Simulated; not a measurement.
Structures of equal composition on the (100) surface of silicon: 1 pair of surface atoms bonded, no caps; unpaired: 0 pairs of surface atoms bonded, no caps. The slabs share one bottom face, and each structure is named by its start. The unpaired start formed its pair bond as it relaxed and ended without a gap on the mesh, as is typical of flat pairs, while the paired start ended with one, as is typical of tilted pairs. So the energies compare two paired states and don't give the energy gained by pairing. These are constructed structures in small cells; real faces may alloy, dewet or reconstruct in larger ones, and not all known structures of the face are among them. Slabs of 20 silicon atoms in a 2x1 cell, Fermi-Dirac smearing of 0.025 eV. Bottom of the slabs: built like the top, H on every dangling bond, free. Relaxed from the named starts with such symmetry as they have, on meshes of like density; energies extrapolated to zero smearing; no spin polarisation, no spin-orbit coupling, no U.

All values below come from PBE (plane waves to 420 eV, PAW).

### Question
Rank these by energy per 1x1 cell (lowest first), as PBE gives it.

### Answer
1 pair of surface atoms bonded, no caps (0.000 eV), unpaired: 0 pairs of surface atoms bonded, no caps (0.077 eV (1 Si–Si bonds formed), no gap on the mesh)
